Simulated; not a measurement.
We look at the energy of one form of In over another. The value is E(A) − E(B), in meV per atom.

A: In (diamond, Fd-3m), 2 atoms in the cell; this is a structure built by hand that this text hasn't matched to a measured one, k-point mesh 16×16×16 on the run's own vectors.
```yaml
crystal:
  lattice:
    - [0.00000, 3.37125, 3.37125]
    - [3.37125, 0.00000, 3.37125]
    - [3.37125, 3.37125, 0.00000]
  atoms:
    - { symbol: In, position: [0.00000, 0.00000, 0.00000] }
    - { symbol: In, position: [0.25000, 0.25000, 0.25000] }
```

B: In (I4/mmm), 1 atom in the cell, k-point mesh 24×24×24 on the run's own vectors.
```yaml
crystal:
  lattice:
    - [3.30371, 0.00000, 0.00000]
    - [0.00000, 3.30371, 0.00000]
    - [-1.65186, -1.65186, 2.51928]
  atoms:
    - { symbol: In, position: [0.00000, 0.00000, 0.00000] }
```

Computed with an electronic-structure code (plane waves, PAW), the program's default PAW set, cutoff 500 eV. The structures are at rest with PBE; other levels are single points on them. Neutral cells; Fermi-Dirac smearing of at most 0.10 eV in the solids, energies taken to zero width. The lattices are those relaxed with PBE, so at other levels the solids can be strained. A dispersion term (D3(BJ), or D4 for r2SCAN) was computed beside these levels and is taken off wherever the name lacks it. Static lattices, no vibrational contributions. Spin-orbit coupling is left out. No phonons were computed, so the higher form may be unstable once its symmetry is let go.

Task: Predict the value from r2SCAN.

Result: 291 meV/atom for A less B, so In (I4/mmm) (B) lies lower.

The program is a quantum-chemistry and plane-wave code.
